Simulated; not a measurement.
Take AlSb in the zinc blende structure (space group F-43m, No. 216; a = 6.1772 Å) as the base. Axes: x, y, z lie along the cube axes.

Structures relaxed with r2SCAN (plane waves to 500 eV, PAW, no SOC).

Base:

Simulated powder pattern, Cu Kα, λ = 1.54184 Å (kinematic, ideal powder, no thermal factors, no anomalous dispersion; the 8 strongest lines at most, above 2 %, up to 2θ = 90°):

```csv
2θ (°),I/Imax (%),hkl
24.97,100,(111)
28.91,29,(200)
41.34,55,(220)
48.90,47,(311)
65.91,19,(331)
67.85,10,(420)
75.38,18,(422)
80.85,14,(511)
```

After one change:

Simulated powder pattern, Cu Kα, λ = 1.54184 Å (kinematic, ideal powder, no thermal factors, no anomalous dispersion; the 8 strongest lines at most, above 2 %, up to 2θ = 90°):

```tsv
2θ (°)	I/Imax (%)
24.91	100
28.71	20
41.06	19
41.33	37
48.62	32
49.11	16
65.88	13
74.99	12
```

Task: Name the change that was made.
(A) biaxial strain +0.66 %, plane normal [001], relaxed out of plane
(B) biaxial strain +0.63 %, plane normal [111], relaxed out of plane
(C) biaxial strain −1.59 %, plane normal [110], relaxed out of plane

Result: A, biaxial strain +0.66 %, plane normal [001], relaxed out of plane. Its volume per atom is 29.67 Å³ against 29.46 Å³, and its space group is I-4m2 (No. 119).

Whether these cells are dynamically stable was not tested.

The program is a quantum-chemistry and plane-wave code.
